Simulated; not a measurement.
The parent structure is InP in the zinc blende structure (space group F-43m, No. 216; a = 5.9598 Å). Axes: x, y, z lie along the cube axes.

Method: PBE/PAW, no spin-orbit coupling, earlier PAW set.

For the base:

```
Property                            Result
---------------------  -------------------
Valence-band top at Γ  0.00, 0.00, 0.00 eV
Band gap                           0.44 eV
Pressure                          0.00 GPa
```

Perturbation: the symmetric strain tensor [0.0198 0.0030 0.0063; 0.0030 -0.0128 0.0112; 0.0063 0.0112 -0.0130], atoms relaxed at fixed cell.

Task: Estimate the effect on the valence-band top at Γ, band gap, energy relative to the base and pressure.

Result: The valence-band top at Γ (three highest levels, from the VBM) becomes 0.00, -0.13, -0.25 eV (base: 0.00, 0.00, 0.00 eV); the band gap falls by 0.11 eV to 0.33 eV; the energy increases by 5.1 meV/atom; the pressure (mean of the normal stresses, compression positive) goes from zero to 0.37 GPa.

No phonon test of stability was made.
